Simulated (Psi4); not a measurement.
Psi4 1.11, BP86/def2-svp: Ga2(mu-NH2)2(Cl)4 ([NH2][Ga]([Cl])[Cl].[NH2][Ga]([Cl])[Cl]), 12 atoms. The geometry is a generated start, not checked to be a minimum at this level.

```json
{
 "task": "energy",
 "method": "bp86",
 "basis": "def2-svp",
 "memory": "3 GB",
 "maxiter": "100",
 "keys_of_the_molecule_block": "symmetry c1",
 "scf_type": "df (default)",
 "guess": "auto, which took SAD (default)",
 "scf_initial_accelerator": "adiis (default)",
 "e_convergence": "1e-06 (default)",
 "d_convergence": "1e-06 (default)",
 "dft_radial_points": "75 (default)",
 "dft_spherical_points": "302 (default)",
 "basis_functions": "184",
 "grid_points": "251806"
}
```

```xyz
12

Ga     1.4397    -0.0419    -0.0727
Ga    -1.4385     0.0391    -0.0670
N      0.0402     1.4452     0.0450
H      0.0657     2.1401    -0.7017
H      0.0470     1.9622     0.9242
Cl     2.5313    -0.0445     1.6942
Cl     2.2079    -0.0909    -1.9967
N     -0.0397    -1.4424     0.0886
H     -0.0556    -2.1634    -0.6361
H     -0.0551    -1.9312     0.9870
Cl    -2.5079     0.0957     1.7143
Cl    -2.2350     0.0320    -1.9791
```

One run each on 2 threads. Values of diis_max_vecs tried: 3, 6, 10 (default), 20.

Question: Predict the course of the SCF iterations along this series.

Answer: Fewest SCF iterations, within one of each other: 6 with 12, 10 (default) with 11, 20 with 11. The count rises to 19 at 3. All converge to one solution.

```tsv
diis_max_vecs	SCF iterations	end
3	19	same solution
6	12	same solution
10 (default)	11	same solution
20	11	same solution
```
